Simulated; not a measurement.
The reference is TiO₂ in the rutile structure (space group P4_2/mnm, No. 136; a = 4.644 Å, c = 2.964 Å). Axes: x, y, z lie along a, b, c of the conventional cell.

The values are results of PBE (PAW, no SOC), earlier PAW set, not measurements.

For the base:

The valence-band top at Γ comes out as 0.00, -0.42, -0.42 eV and the band gap is 1.86 eV. The electron mass comes out as 0.58 mₑ along c, 1.2 mₑ across (at Γ).

Modification: strain tensor (xx, yy, zz, yz, xz, xy) = (−0.50, +0.12, −0.77, +0.08, +1.36, +0.62) %; the atoms relax in the strained cell.

Question: What does the calculation give for the valence-band top at Γ after the change?

Answer: The valence-band top at Γ (three highest levels, from the VBM) becomes 0.00, -0.38, -0.44 eV (base: 0.00, -0.42, -0.42 eV).

Question: How does this affect the energy relative to the base?

Answer: The energy grows by 5.4 meV/atom.

Question: Predict the new stress.

Answer: The stress (xx, yy, zz, yz, xz, xy; compression positive) amounts to (2.38, 1.87, 4.35, -0.16, -3.15, -2.72) GPa.

Question: Predict the new band gap.

Answer: The band gap increases by 0.02 eV to 1.88 eV.

Question: Estimate the effect on the electron mass.

Answer: The electron mass changes from 0.58 mₑ along c, 1.2 mₑ across (at Γ) to 0.56 mₑ along z, 1.1 mₑ across (at Γ).

Masses are band curvatures over ±0.01 Å⁻¹ around the edge. No phonon test of stability was made. The final runs are not spin-polarised.
